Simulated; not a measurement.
**Effect of holes 2.0×10^21 cm⁻³ on CdTe**

Take CdTe in the zinc blende structure (space group F-43m, No. 216; a = 6.618 Å) as the base.

One thing is altered: 0.145 holes added to each cell, a density of 2.0×10^21 cm⁻³, with a uniform compensating background at fixed cell and a 300 K Fermi–Dirac width.

Computed with DFT with PBE, PAW potentials and a 420 eV plane-wave cutoff, no spin-orbit coupling. k-mesh 20×20×20 (Γ-centred); smearing 0.0259 eV (Fermi–Dirac).

The gap between the host's bands goes up by 0.07 eV, from 0.59 eV to 0.65 eV and the gap character remains direct at Γ. The valley order (the lowest conduction-band minima on the path, energy above the VBM, named in the base's zone) stays the same, with the energies going from Γ 0.59 eV; L along ⟨111⟩ 1.76 eV to Γ 0.65 eV; L along ⟨111⟩ 1.83 eV and the Fermi level relative to the doped band's edge (positive inside the band; to 0.05 eV) is +0.30 eV.

Final structure:

```xyz
2
Lattice="0.0000 3.3090 3.3090 3.3090 0.0000 3.3090 3.3090 3.3090 0.0000" Properties=species:S:1:pos:R:3 pbc="T T T"
Te     4.9635     4.9635     4.9635
Cd     0.0000     0.0000     0.0000
```
Cell charge +0.144931.

Charged cell with a jellium background: band edges are those of the host's band count, and energies are not comparable with the neutral cell. Spin-orbit coupling is missing from the scalar runs, and it is large for Te. No symmetry-breaking start was tried, so stability is untested.
